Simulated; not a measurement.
Base system: SnO (space group Cmce, No. 64, relaxed from a Cmc2_1 start; a = 4.509 Å, b = 5.163 Å, c = 12.144 Å; a layered orthorhombic form, not the common tetragonal SnO).

Levels (PAW): r2SCAN+rVV10 (500 eV, no spin-orbit coupling); HSE06 (420 eV, no spin-orbit coupling).

The geometry is relaxed with r2SCAN+rVV10.

- r2SCAN+rVV10 band gap: 1.64 eV

**Question.** What does HSE06 give at this geometry for the band gap?

**Answer.** The band gap grows by 0.454 eV, from 1.64 eV to 2.10 eV.

Single points use the geometry relaxed with r2SCAN+rVV10. HSE06 was sampled on its mesh, a few special points and the semilocal edge points, so its gap is an upper bound. No phonon test of stability was made.
